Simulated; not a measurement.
```xyz
16
Lattice="4.6872 0.0000 0.0000 -2.3436 4.0592 0.0000 0.0000 0.0000 30.6164" Properties=species:S:1:pos:R:3 pbc="T T T"
Ag     0.0000     0.0000     0.0000
I      0.0000     0.0000     2.8703
Ag     0.0000     5.4123     3.8270
I      0.0000     5.4123     6.6973
Ag     0.0000     2.7061     7.6541
I      0.0000     2.7061    10.5244
Ag     0.0000     0.0000    11.4811
I      0.0000     0.0000    14.3514
Ag     0.0000     5.4123    15.3082
I      0.0000     5.4123    18.1785
Ag     0.0000     2.7061    19.1352
I      0.0000     2.7061    22.0055
Ag     0.0000     0.0000    22.9623
I      0.0000     0.0000    25.8326
Ag     0.0000     5.4123    26.7893
I      0.0000     5.4123    29.6596
```

Calculation: PBE (plane waves to 420 eV, PAW). Spin–orbit coupling is left out; PBE gaps are too small against experiment; with elements this heavy it can move edges by tenths of an eV. Its k-point mesh 9×9×2, Fermi–Dirac width 0.01 eV.

Task: Which polytype is this, and how does it compare with the cubic form?

Result: AgI 8H (hcccccch), stacking ACBACBAC, hexagonality 25 %, space group P3m1 (a stacking that need not occur in nature); +0.2 meV/atom against 3C, both in a cell with the cubic form's lattice dimensions, so the layer spacing over a is the ideal 0.8165 by construction and says nothing of the polytype's own preference.
